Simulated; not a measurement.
Structure of amorphous Pt38P10 (periodic cell):

```
CELL_PARAMETERS angstrom
      9.36013    -0.15883     0.20077
     -0.15883     8.65531    -0.29639
      0.20077    -0.29639     9.49996
ATOMIC_POSITIONS crystal
  Pt 0.85757 0.64400 0.04349
  Pt 0.30425 0.50456 0.41745
  Pt 0.81343 0.76016 0.79295
  Pt 0.06317 0.68847 0.42750
  Pt 0.11868 0.50253 0.98514
  Pt 0.28266 0.77379 0.60394
  Pt 0.05738 0.58354 0.70567
  Pt 0.29977 0.73880 0.89660
  Pt 0.10824 0.29655 0.55696
  Pt 0.77235 0.96085 0.06673
  Pt 0.35107 0.40154 0.12669
  Pt 0.06413 0.98201 0.55107
  Pt 0.52454 0.58055 0.61900
  Pt 0.52563 0.87318 0.74413
  Pt 0.75614 0.46368 0.27101
  Pt 0.77575 0.95188 0.57758
  Pt 0.29077 0.14999 0.31340
  Pt 0.52018 0.66318 0.27074
  Pt 0.55007 0.17987 0.83847
  Pt 0.94649 0.16868 0.76990
  Pt 0.50046 0.96809 0.43418
  Pt 0.53013 0.30087 0.42100
  Pt 0.57182 0.71417 0.98744
  Pt 0.90572 0.25171 0.05862
  Pt 0.07454 0.90140 0.82932
  Pt 0.04175 0.96780 0.24462
  Pt 0.21197 0.17905 0.91605
  Pt 0.32367 0.10908 0.64840
  Pt 0.78314 0.12087 0.33131
  Pt 0.45795 0.95330 0.14195
  Pt 0.81907 0.58314 0.54520
  Pt 0.73129 0.26295 0.60805
  Pt 0.60647 0.21960 0.12606
  Pt 0.06490 0.42445 0.26277
  Pt 0.68613 0.46173 0.84038
  Pt 0.38630 0.44142 0.83952
  Pt 0.24762 0.72752 0.19615
  Pt 0.81105 0.78515 0.30195
  P  0.89955 0.34280 0.44047
  P  0.58996 0.47538 0.08415
  P  0.36093 0.36128 0.60452
  P  0.12657 0.19161 0.14288
  P  0.38243 0.99719 0.92946
  P  0.25459 0.89914 0.39637
  P  0.63284 0.75337 0.47360
  P  0.92691 0.42487 0.85309
  P  0.74509 0.01665 0.83456
  P  0.06622 0.78814 0.04056
```

Calculation: PBE, scalar-relativistic without spin-orbit coupling (plane waves to 420 eV, PAW). Neutral PBE cell, which sets geometry, pressure and energy: sampling: a 2×2×2 Γ-centred mesh; Fermi-Dirac width 0.1 eV; no spin polarisation.

Preparation: random packing, a CHGNet melt and quench, and a DFT relaxation. The hot cell was widened where its pressure passed 15 GPa and was then brought back towards the set density. It is the lowest in DFT energy of 3 quenches. It is a model cell: composition and starting density were chosen by hand, and all elements were melted together. No dispersion term was used. Its density started from a set value of 17.99 and ended at 16.69 g/cm³. The simulated quench (nominally 190 K/ps over its main leg) is rapid and tends to freeze in more defects than a deposited or slowly cooled glass has. One small periodic cell is one sample of the glass; other quenches scatter about these values. Volume and shape were free in the relaxation.

### Question
Give the pressure and the spacing of the highest filled and lowest empty levels.

### Answer

```yaml
Pressure on a 2×2×2 Γ-centred mesh: 0.21 GPa
Largest force and stress component on that mesh (the relaxation ran on one k-point at (1/4, 1/4, 1/4)): 0.26 eV/Å and 0.4 GPa
Gap on a 2×2×2 Γ-centred mesh (PBE): none; the bands overlap (a metal)
```

Neighbours within Pt-Pt 3.30 Å, Pt-P 2.74 Å, P-P 2.57 Å count as bonded.
